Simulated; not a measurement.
# Uncharged defects in Al (fcc): r2SCAN from PBE

Each row is the formation energy of a neutral defect against the perfect crystal and the reservoirs named with it. Values in eV. V_X is an empty X site, X_Y an X atom on a Y site, X_i an atom off the sites. Rows that turn metallic or change their spin order or moment between the two levels are left out.

Plane-wave PAW calculations with the program, its PAW set soft_1, cutoff 420 eV, 500 eV for r2SCAN. The structures are at rest with PBE, within the held lattices; other levels are single points on them. Neutral cells; Fermi-Dirac smearing of at most 0.10 eV in the solids, energies taken to zero width. The lattices are those relaxed with PBE, so at other levels the solids can be strained, which adds to the spread. A dispersion term (D3(BJ), or D4 for r2SCAN) was computed beside these levels and is taken off wherever the name lacks it. Space groups of crystals are read within 0.01 Å. Nuclei at rest; no vibrational terms. The runs are scalar-relativistic, without spin-orbit coupling. No correction for cell size. Mesh and cell size may move defect energies by 0.1 eV or more.
- A cell is symmetric and got no random move, so less symmetric positions weren't tried (all rows).
- A relaxation starts from a structure prepared with the learned potential CHGNet (all rows).
- A relaxation runs on a coarser mesh than the energies (all rows).

| system | spin state with PBE | PBE | r2SCAN |
|---|---|---|---|
| 1. Zn_Al (64 sites; Zn (hcp)) | solids without spin | 0.09 | 0.15 |
| 2. Hf_Al (64 sites; Hf (hcp)) | solids without spin | -0.93 | -1.05 |
| 3. Ag_Al (64 sites; Ag (fcc)) | solids without spin | 0.10 | 0.22 |
| 4. Ti_Al (64 sites; Ti (hcp)) | solids without spin | -1.09 | -1.15 |
| 5. In_Al (64 sites; In (I4/mmm)) | solids without spin | 0.82 | 0.70 |
| 6. Os_Al (64 sites; Os (hcp)) | solids without spin | -0.92 | -0.97 |
| 7. Zr_Al (64 sites; Zr (hcp)) | solids without spin | -1.13 | -1.23 |
| 8. Ta_Al (64 sites; Ta (bcc)) | solids without spin | -0.66 | ? |

**Question.** Fit a straight line of the r2SCAN value against the PBE value to the complete rows and predict the withheld entry.

**Answer.** With x = the PBE value and y = the r2SCAN value, the seven complete rows give Σx = -3.06, Σy = -3.33, Σx² = 4.8668, Σxy = 5.1218. The slope is b = (nΣxy − ΣxΣy)/(nΣx² − (Σx)²) = 1.039 and the intercept a = (Σy − bΣx)/n = -0.022 eV. The fitted rows themselves scatter about the line by 0.08 eV (root mean square; median size 0.06), most for row 3 (0.14). For row 8, x = -0.66 gives y = -0.022 + (1.039) × (-0.66) = -0.71 eV. The run itself gives -0.73 eV, so the line misses by 0.02 eV.
